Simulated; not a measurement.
A computed series for KNbO3: response to strain

Base system: KNbO3 (space group P4mm, No. 99; a = 3.992 Å, c = 4.229 Å).

Strains are applied to the cell and any free atomic positions relax.

Method: PBE, PAW, 420 eV (no SOC), earlier PAW set.

| isotropic strain (%) | band gap (eV) |
|---|---|
| -0.28 | 1.61 |
| 0 | 1.60 |
| 0.38 | ? |
| 5.01 | 1.34 |

### Question
Fit E_g = E₀ + Dε (ε in %) to the rows shown and predict the withheld row.

### Answer
Least squares on the printed values gives E₀ = 1.60 eV, D = -51.4 meV per % of strain (largest residual 0.00 eV); this predicts 1.58 eV, and the run gives 1.58 eV, in agreement.

Stability against distortions was not tested. This is not the structure that KNbO3 has at room temperature and ambient pressure.
